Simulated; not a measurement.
System: interstitial H in monoclinic ZrO2 strained by -1.5 % along x and y, z held (charge state +1). All values below come from PBE, PAW (plane waves to 420 eV).

Cell of 96 host sites held at the strained lattice (strain from the relaxed PBE one, atoms relaxed); the Γ point alone; Fermi-Dirac width 0.01 eV, spin-restricted; finite-size errors left in. Energies are static. The charge state is imposed; whether it is stable for some Fermi level was not computed. Sites that were not tried may lie lower. The start lies 0.032 eV above the lowest site run (PBE).

Barriers: single points on a 2×2×2 k-point mesh shifted by half a step at the bands' geometries.

Relaxed starting cell (atoms counted from 1):

```
Zr32HO64
1.0
   10.22300     0.00000     0.00000
    0.00000    10.32629     0.00000
   -1.77998     0.00000    10.60481
Zr O H
32 64 1
Direct
  0.13731   0.22981   0.35393
  0.14007   0.22713   0.85103
  0.13779   0.72842   0.35566
  0.13786   0.72874   0.85401
  0.63570   0.22844   0.35741
  0.63888   0.22809   0.85543
  0.63829   0.72860   0.35475
  0.63786   0.72857   0.85449
  0.36167   0.27101   0.14440
  0.36206   0.27109   0.64349
  0.36283   0.77492   0.14550
  0.36120   0.77122   0.64452
  0.85068   0.26432   0.15132
  0.86094   0.27092   0.64488
  0.86120   0.77097   0.14467
  0.86132   0.77195   0.64431
  0.36109   0.47874   0.39518
  0.36205   0.47756   0.89353
  0.35994   0.97889   0.39454
  0.36063   0.97822   0.89321
  0.86073   0.47906   0.39602
  0.85989   0.48072   0.88987
  0.86163   0.97712   0.39564
  0.86165   0.97791   0.89483
  0.13795   0.02208   0.10377
  0.13872   0.02124   0.60327
  0.14896   0.53007   0.10681
  0.13801   0.52123   0.60490
  0.63655   0.01957   0.10422
  0.63788   0.02093   0.60537
  0.63755   0.52238   0.10484
  0.63771   0.52188   0.60403
  0.03157   0.08840   0.42367
  0.03164   0.08982   0.92548
  0.03158   0.58849   0.42690
  0.03274   0.58851   0.92916
  0.53124   0.08708   0.42583
  0.53271   0.08632   0.92386
  0.53230   0.58721   0.42441
  0.53417   0.58536   0.92437
  0.46622   0.41334   0.07426
  0.46678   0.41315   0.57393
  0.46647   0.91389   0.07307
  0.46608   0.91313   0.57451
  0.98028   0.39710   0.07045
  0.96731   0.41120   0.57388
  0.96797   0.91140   0.07403
  0.96823   0.91106   0.57256
  0.46523   0.33602   0.32507
  0.46811   0.33684   0.82463
  0.46793   0.83918   0.32389
  0.46670   0.83600   0.82481
  0.96525   0.33912   0.32175
  0.96848   0.33870   0.82431
  0.96752   0.83730   0.32299
  0.96772   0.83865   0.82316
  0.03056   0.16600   0.17201
  0.03200   0.16133   0.67469
  0.03056   0.65631   0.17694
  0.03119   0.66064   0.67696
  0.53325   0.16324   0.17497
  0.53382   0.16374   0.67529
  0.53304   0.66445   0.17420
  0.53272   0.66310   0.67481
  0.22266   0.37176   0.48731
  0.22116   0.37172   0.98813
  0.22281   0.87159   0.48774
  0.22283   0.87239   0.98788
  0.72289   0.37139   0.48931
  0.73070   0.37157   0.99193
  0.72329   0.87158   0.48844
  0.72356   0.86993   0.98863
  0.27658   0.12864   0.00958
  0.27579   0.12867   0.50999
  0.27955   0.63020   0.01127
  0.27581   0.62817   0.51112
  0.77492   0.12635   0.01279
  0.77575   0.12766   0.51193
  0.77905   0.62544   0.01165
  0.77593   0.62841   0.51133
  0.27423   0.12280   0.26006
  0.27714   0.12080   0.75909
  0.27840   0.62474   0.26148
  0.27591   0.62102   0.76141
  0.77513   0.12162   0.26252
  0.77656   0.12189   0.76261
  0.77592   0.62140   0.26122
  0.77649   0.62192   0.76060
  0.22345   0.38128   0.23717
  0.22454   0.37729   0.73754
  0.22271   0.87895   0.23793
  0.22294   0.87796   0.73755
  0.71987   0.37857   0.23978
  0.72352   0.37914   0.73902
  0.72397   0.87840   0.23821
  0.72349   0.87800   0.73846
  0.03639   0.32530   0.05117
```
Cell charge +1.

End state 1 differs by these moves (Å; atoms that move under 0.08 Å are left out):

| atom | element | Δx | Δy | Δz |
|---|---|---|---|---|
| 2 | Zr | 0.09 | 0.09 | -0.03 |
| 13 | Zr | 0.09 | 0.09 | -0.03 |
| 24 | Zr | -0.11 | -0.08 | -0.02 |
| 27 | Zr | -0.11 | -0.08 | -0.02 |
| 34 | O | -0.14 | 0.13 | 0.04 |
| 45 | O | -0.14 | 0.13 | 0.04 |
| 70 | O | -0.08 | 0.00 | -0.02 |
| 73 | O | -0.08 | 0.00 | -0.02 |
| 97 | H | -0.57 | -1.56 | -1.09 |

Problem. Predict the forward and backward barriers to end state 1 from PBE, PAW.

Solution. forward 0.74 eV, backward 0.74 eV; at the saddle point atom 97 has neighbours 2 O at 1.27 Å. The saddle point's order was not checked, and it lies on a symmetry element of the cell, where a band can be held.

End state 2 differs by these moves (Å; atoms that move under 0.08 Å are left out):

| atom | element | Δx | Δy | Δz |
|---|---|---|---|---|
| 13 | Zr | -0.05 | 0.12 | -0.07 |
| 25 | Zr | 0.07 | -0.09 | -0.04 |
| 27 | Zr | -0.11 | -0.08 | -0.03 |
| 33 | O | 0.04 | -0.04 | -0.08 |
| 34 | O | 0.05 | -0.06 | -0.04 |
| 45 | O | -0.15 | 0.13 | 0.05 |
| 47 | O | -0.04 | 0.11 | 0.07 |
| 57 | O | 0.10 | 0.16 | -0.15 |
| 59 | O | 0.03 | 0.09 | -0.05 |
| 70 | O | -0.10 | 0.02 | -0.03 |
| 97 | H | 0.18 | -0.69 | 0.66 |

Problem. What forward and backward barriers to end state 2 does PBE, PAW give?

Solution. forward 0.22 eV, backward 0.25 eV; at the saddle point atom 97 has neighbours O at 1.22, O at 1.24; Zr at 2.13 Å. The saddle point's order was not checked.
